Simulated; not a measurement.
By PBEsol, the system below comes out a metal.

A figure of merit of an interconnect metal is its ballistic conductance per area.

Given:

```xyz
4
Lattice="4.9823 0.0000 0.0000 -2.4912 4.3148 0.0000 2.4912 1.4383 2.0340" Properties=species:S:1:pos:R:3 pbc="T T T"
Al     0.0000     0.0000     0.0000
Ni     1.2456     2.1574     0.0000
Ni     2.4912     0.0000     0.0000
Ni    -1.2456     2.1574     0.0000
```

The cell is taken as given; by PBEsol it stands under a pressure of -0.9 GPa.

The current flows along the normal of the first two printed cell vectors, the (111) plane of the conventional cell. The run is non-magnetic (no spin polarisation), though Ni₃Al is a weak ferromagnet, and has no spin-orbit coupling; the value is a mean over 0.1 eV about the Fermi level.

Q: Predict the ballistic conductance per area from PBEsol run with an electronic-structure code.

A: 0.96 × 10¹⁵ S/m² for both spins.
